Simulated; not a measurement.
**WP2, pressure series**

The reference is WP$_{2}$ (space group Cmc2_1, No. 36; a = 3.149 Å, b = 11.136 Å, c = 4.953 Å).

Cell and atoms are relaxed at each pressure.

Level of theory: PBEsol (PAW, scalar-relativistic without spin-orbit coupling).

Notes on the quantities. enthalpy: H = E + PV relative to the base's energy.

| case | volume per atom | enthalpy |
|---|---|---|
| base | 14.47 Å³ | – |
| pressure 0.3 GPa | (withheld) | +0.03 eV/atom |
| pressure 0.7 GPa | (withheld) | +0.06 eV/atom |
| pressure 1.5 GPa | 14.37 Å³ | +0.14 eV/atom |
| pressure 3 GPa | (withheld) | +0.27 eV/atom |

Some entries are withheld; estimate them.


- pressure 0.3 GPa, volume per atom: 14.45 Å³
- pressure 0.7 GPa, volume per atom: 14.42 Å³
- pressure 3 GPa, volume per atom: 14.27 Å³

Load acts through the strain it causes; cell and atoms are relaxed under it. Stability against distortions was not tested. The final runs are not spin-polarised.
